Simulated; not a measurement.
## Refining one setting for MgCrF6 (P1, 8 atoms in the cell)

```
MgCrF6
1.0
    5.06133     0.00000     0.00000
    2.50679     4.40367     0.00000
    2.46240     1.49071     4.72741
Mg Cr F
1 1 6
Direct
  0.20110   0.18641   0.42575
  0.99804   0.99877   0.99882
  0.80415   0.08010   0.75409
  0.35677   0.81144   0.74865
  0.96612   0.61126   0.22281
  0.61529   0.20833   0.22069
  0.20575   0.96148   0.21999
  0.07896   0.35649   0.75444
```
Moments meant for the start (each program seeds them in its own way; μB, in the order of the atoms Mg Cr F F F F F F): 0.0 3.0 0.0 0.0 0.0 0.0 0.0 0.0.

Method of the run: LDA (PW92), PAW files made with PBE (plane waves).

The starting cell comes from a database of computed structures (which also holds hypothetical and non-ambient phases and stackings), without a prior relaxation at this level. Its lattice was rescaled by a random factor within 2.5 % of one. With one magnetic atom in the cell only a parallel order is possible. In the base run, with a pressure of about -4 GPa the cell is away from its equilibrium volume at this level. The program's pressure includes its estimate of the finite-basis (Pulay) stress.

Held fixed: hamiltonian.xc = lda; hamiltonian.pseudopotentials = {kind: paw} (the program's default PAW files); magnetization.spin_polarized = true; scf.occupations.method = gaussian; scf.occupations.width = 0.05 eV.

ΔF is the free energy per atom less that of the last row (10 10 9).

The series runs over kpoints.mp_grid.grid = 1 1 1; 2 2 2; 3 3 2; 3 3 3; 4 4 3; 4 4 4; 5 5 4; 5 5 5; 6 6 6; 8 8 7; 9 9 8; 10 10 9.

### Question
From which setting on does the pressure stay within 0.5 GPa of the last one?

### Answer
From kpoints.mp_grid.grid = 2 2 2 on; the one before it is off by 0.78 GPa. The value it settles on is -3.9 GPa at this level of theory and with the other settings as held.

### Question
From which setting on does the largest force stay within 0.02 eV/Å of the last one?

### Answer
From kpoints.mp_grid.grid = 2 2 2 on; the one before it is off by 0.033 eV/Å. The value it settles on is 0.470 eV/Å at this level of theory and with the other settings as held.

```csv
kpoints.mp_grid.grid,ΔF (meV/atom),pressure (GPa),largest force (eV/Å),size of the net moment (μB/atom),k-points,iterations
1 1 1,66.6,-3.15,0.438,0.25,1,16
2 2 2,-1.47,-3.96,0.486,0.25,8,14
3 3 2,-0.51,-3.94,0.476,0.25,10,14
3 3 3,0.01,-3.92,0.470,0.25,14,15
4 4 3,0.10,-3.92,0.474,0.25,26,14
4 4 4,0.11,-3.92,0.469,0.25,36,15
5 5 4,0.02,-3.92,0.470,0.25,51,16
5 5 5,-0.01,-3.92,0.470,0.25,63,15
6 6 6,0.00,-3.92,0.471,0.25,112,15
8 8 7,0.01,-3.92,0.470,0.25,226,14
9 9 8,0.01,-3.92,0.470,0.25,325,15
10 10 9,0.00,-3.92,0.470,0.25,452,14
```

Keys are those of the program.
